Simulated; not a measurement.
Start of a relaxation of Ti(N,O) alloy cell Ti8N7O (rock salt start), prepared with a machine-learned potential:

```xyz
16
Lattice="0.0000 4.2544 4.2544 4.2544 0.0000 4.2544 4.2544 4.2544 0.0000" Properties=species:S:1:pos:R:3 pbc="T T T"
Ti    -0.0423     0.0000     0.0000
Ti     2.1272     2.1695     0.0000
Ti     2.1272     0.0000     2.1695
Ti     4.2544     2.1272     2.1272
Ti     0.0000     2.1272     2.1272
Ti     2.1272     4.2544     2.0850
Ti     2.1272     2.0850     4.2544
Ti     4.2967     4.2544     4.2544
N      2.1272     2.1272     2.1272
N      4.2544     4.2544     2.1272
N      4.2544     2.1272     4.2544
N      6.3816     4.2544     4.2544
O      2.1272     4.2544     4.2544
N      4.2544     6.3816     4.2544
N      4.2544     4.2544     6.3816
N      6.3816     6.3816     6.3816
```

The numbers are results of PBE (plane waves to 420 eV, PAW), not measurements. Scalar-relativistic, without spin–orbit coupling; the runs are not spin-polarised. Its k-point mesh 5×5×5, Fermi–Dirac width 0.05 eV.

Held fixed: nothing of the cell; free forces relaxed under 0.03 eV/Å.

Question: What does it relax into, and how much energy is released?

Answer: The energy falls by 0.136 eV, and the end has space group Fm-3m, which the start had and the run cannot lower.

```xyz
16
Lattice="0.0000 4.2574 4.2574 4.2574 0.0000 4.2574 4.2574 4.2574 0.0000" Properties=species:S:1:pos:R:3 pbc="T T T"
Ti    -0.0934     0.0000     0.0000
Ti     2.1287     2.2221     0.0000
Ti     2.1287     0.0000     2.2221
Ti     4.2574     2.1287     2.1287
Ti     0.0000     2.1287     2.1287
Ti     2.1287     4.2574     2.0353
Ti     2.1287     2.0353     4.2574
Ti     4.3507     4.2574     4.2574
N      2.1287     2.1287     2.1287
N      4.2574     4.2574     2.1287
N      4.2574     2.1287     4.2574
N      6.3861     4.2574     4.2574
O      2.1287     4.2574     4.2574
N      4.2574     6.3861     4.2574
N      4.2574     4.2574     6.3861
N      6.3861     6.3861     6.3861
```
